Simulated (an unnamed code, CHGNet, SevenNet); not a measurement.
# InBi (P4/nmm, No. 129; start mp-23313): formation enthalpy by level of theory

No measured value is used here.

```tsv
level (code)	value (eV/atom)
CHGNet 0.3.0 (CHGNet)	[?]
CHGNet-r²SCAN (CHGNet)	[?]
SevenNet-l3i5 (SevenNet)	-0.010
LDA (unnamed code)	-0.009
PBE (unnamed code)	-0.004
PBEsol (unnamed code)	-0.012
```

Problem. Fill in the missing entries.

Solution. 
- CHGNet 0.3.0 (CHGNet), value (eV/atom): -0.028
- CHGNet-r²SCAN (CHGNet), value (eV/atom): -0.118

Density-functional levels without +SOC have no spin–orbit coupling, which shifts binding energies of heavy elements. CHGNet 0.3.0, CHGNet-r²SCAN, SevenNet-l3i5, LDA, PBE, PBEsol: the relaxation could not lower the start's symmetry, so the cell can be a saddle point above a distorted one. CHGNet 0.3.0: the energies of CHGNet 0.3.0 hold corrections fitted to measured formation enthalpies. Each level is taken at its own relaxed cell, and these differ strongly: CHGNet 0.3.0 relaxes to a = 4.51 Å, c = 6.18 Å and CHGNet-r²SCAN to a = 5.61 Å, c = 4.56 Å, against 4.97 Å and 5.07 Å in PBE. The two CHGNet enthalpies thus belong to badly distorted cells. The unnamed code's density-functional and Hartree–Fock values are scalar-relativistic unless marked +SOC, with PAW data made under PBE.

Machine-learned potentials (CHGNet 0.3.0, CHGNet-r²SCAN, SevenNet-l3i5) are trained on DFT data, which may include these solids.

A start named mp-… is a Materials Project structure, which can be a computed phase never made.

The unnamed code is a quantum-chemistry and plane-wave program.
